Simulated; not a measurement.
Input:

Host crystal: monolayer 1H MoS2, with a band gap (PBE, scalar-relativistic without spin-orbit coupling).

End structure of Au on monolayer 1H MoS2, one in a 3x3 cell, started at the site 'bridge S-S (span 3.2 Å)':

```xyz
28
Lattice="9.5540 0.0000 0.0000 -4.7770 8.2740 0.0000 0.0000 0.0000 22.5000" Properties=species:S:1:pos:R:3 pbc="T T T"
Mo    -0.0030     1.8396    11.2578
Mo    -1.5933     4.5921    11.2615
Mo    -3.1871     7.3529    11.2576
Mo     3.1842     1.8404    11.2576
Mo     1.5923     4.5967    11.2500
Mo     0.0027     7.3523    11.2587
Mo     6.3719     1.8405    11.2615
Mo     4.7747     4.5971    11.2486
Mo     3.1836     7.3533    11.2500
S      1.5938     0.9177    12.8213
S     -0.0166     3.6650    12.8320
S     -1.5931     6.4370    12.8216
S      4.7744     0.9179    12.8217
S      3.1857     3.6793    12.8167
S      1.5950     6.4327    12.8176
S      7.9633     0.9386    12.8320
S      6.3735     3.6740    12.8258
S      4.7749     6.4321    12.8167
S      1.5932     0.9180     9.6954
S     -0.0027     3.6766     9.6918
S     -1.5921     6.4342     9.6975
S      4.7774     0.9184     9.6974
S      3.1832     3.6763     9.6899
S      1.5946     6.4330     9.6913
S      7.9602     0.9207     9.6919
S      6.3705     3.6757     9.6922
S      4.7763     6.4358     9.6900
Au    -1.3605     2.6230    14.8741
```

Set-up: 28 atoms; mesh 2x2x1; 0.01 eV smearing; dipole correction on; 1 atoms held, the rest relaxed; held to the part of the start's symmetry that mesh and held atoms allow; spin-polarised, ending with about 0.5 μB a cell, a value that depends on the mesh; orders that need a larger cell were not tried, no spin-orbit, no U, no dispersion correction. The slab shows no gap over 0.04 eV on its mesh. At the end it is bonded to 2 S. In PBE this state lies 0.05 eV over the lowest of the starts that converged ('top S').

A negative adsorption energy means that the adsorbate is more stable on the surface than in its reference.

### Question
Estimate the work function of the top face that the program with PBE returns for this input.

### Answer
4.95 eV

### Question
Predict the change of the step from the bottom to the top vacuum level, against the clean slab from PBE.

### Answer
-0.062 eV

### Question
Predict the adsorption energy against an atom of fcc Au from PBE.

### Answer
2.42 eV
